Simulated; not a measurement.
The reference is TiN in the rock salt structure (space group Fm-3m, No. 225; a = 4.205 Å; relaxed with 0.1 eV smearing). Axes: x, y, z lie along the cube axes.

Calculations: PBEsol, spin-orbit coupling left out.

A first run, uniaxial strain ε_zz = −1.19 %, gives secant values C11 ≈ 690 GPa and C12 ≈ 130 GPa from its stress. A second run applies isotropic strain −1.65 %.

What does linear elasticity predict for the bulk modulus −ΔP/(ΔV/V₀) in the second run, and what does the run give?

Linear elasticity: (C11 + 2 C12)/3 = 320 GPa. The run gives 340 GPa; any difference comes from nonlinear terms at these strains and numerical noise.

No phonon test of stability was made. All final runs are without spin polarisation.
